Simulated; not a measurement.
**Mg2Sn: uniaxial strain ε_zz = −0.50 %**

Base system: Mg2Sn (space group Fm-3m, No. 225; a = 6.6638 Å; relaxed with 0.1 eV smearing). Axes: x, y, z lie along the cube axes.

One thing is altered: uniaxial strain ε_zz = −0.50 %, all other strain components held at zero; the atoms relax in the strained cell.

Level of theory: LDA, no spin-orbit coupling. Settings: 15×15×15 k-points, 0.1 eV Fermi–Dirac smearing.

The space group becomes I4/mmm (No. 139) (base: Fm-3m (No. 225)) and the shortest interatomic distance decreases by 0.005 Å, from 2.886 Å to 2.881 Å. The energy is nearly the same and the pressure (mean of the normal stresses, compression positive) goes from zero to 0.2 GPa. The band gap stays zero and the stress (xx, yy, zz, yz, xz, xy; compression positive) comes out as (0.2, 0.2, 0.4, 0.0, 0.0, 0.0) GPa.

Cost of the whole job for the changed cell (relaxation, final SCF and bands): about 50 core-seconds (a rough figure).

Stability against distortions was not tested.
